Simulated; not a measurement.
**Report: zincblende AlN (F-43m), uniaxial stress along [001]**

Cell and atoms are relaxed with PBEsol to each stress (compression positive); bands and masses by r2SCAN with spin-orbit coupling, rigid bands (plane waves, PAW). Strains are changes of length against the unloaded cell.

```
CELL_PARAMETERS angstrom
      0.00000     2.18887     2.18887
      2.18887     0.00000     2.18887
      2.18887     2.18887     0.00000
ATOMIC_POSITIONS crystal
  Al 0.00000 0.00000 0.00000
  N  0.25000 0.25000 0.25000
```

```tsv
stress (GPa)	strain [001] (%)	strain [100] (%)	gap (eV)	mₑ* [001]	mₑ* [100]	mₕ* [001]	mₕ* [100]
-13.50	6.28	-1.97	3.647	0.37	0.40	2.2	0.82
-4.50	2.36	-0.80	3.833	0.35	0.40	1.87	1.03
0	0	0	3.931	0.38	0.38	1.44	1.44
4.50	-2.92	1.08	3.725	0.48	0.35	1.06	1.53
13.50	-16.36	6.76	3.353	0.31	0.49	0.41	1.60
```

[001] is the direction of the load; [010] strains as [100]. Masses are conductivity masses at 300 K in electron masses.

**Question.** From the two loads next to zero, find the Young modulus and the ratio of transverse to axial strain.

**Answer.** Between -4.50 and 4.50 GPa the strain along [001] changes by -5.28 % and that along [100] by 1.88 %. The modulus is 9.00/0.0528 = 170 GPa and the ratio of the strains 0.36 (PBEsol, atoms relaxed). Along [001] C₁₁ = E(1 − ν)/((1 + ν)(1 − 2ν)) and C₁₂ = C₁₁ν/(1 − ν), which gives C₁₁ ≈ 280 GPa and C₁₂ ≈ 155 GPa.

**Question.** Is the response still linear at the largest tension?

**Answer.** The modulus predicts 7.92 % at -13.50 GPa; the table has 6.28 %, so the crystal is stiffer there.

**Question.** How fast does the gap move on either side of zero load?

**Answer.** Under tension, (3.833 − 3.931) eV over -4.50 GPa = 22 meV/GPa, or about -4.2 eV per unit strain; under compression, (3.725 − 3.931) eV over 4.50 GPa = -46 meV/GPa, or about 7.1 eV per unit strain. The two slopes part by 68 meV/GPa; gaps are resolved to about 0.01 eV, which allows 4 meV/GPa, so they differ, even in sign: the gap has a turning point near zero load.

**Question.** Take the carrier density and the relaxation time as fixed, so that ρ ∝ m*. What gauge factor (Δρ/ρ)/ε follows for current along [001] at the loads next to zero?

**Answer.** holes at -4.50 GPa: (1.87/1.44 − 1)/0.0236 ≈ 13; electrons at 4.50 GPa: (0.48/0.38 − 1)/-0.0292 ≈ -9.0; holes at 4.50 GPa: (1.06/1.44 − 1)/-0.0292 ≈ 9.0. These are means over a finite load; the small-strain gauge factor differs, most where the load has already emptied the upper valleys or bands. Carriers and loads whose mass moves by under 12 % aren't resolved and aren't listed. The change of shape, which adds a term of order 1 to 2, and that of the scattering between valleys or bands are left out.

Masses are those of dilute carriers in rigid bands with one relaxation time, without polarons. Third decimals of gaps are kept for the arithmetic. Every relaxation keeps the zincblende phase (space group I-4m2 under this load), so a transition, a distortion that breaks the symmetry or fracture can't show.

AlN (F-43m) is not the form stable at room temperature and pressure; it is a metastable, high-pressure, high- or low-temperature or hypothetical form.
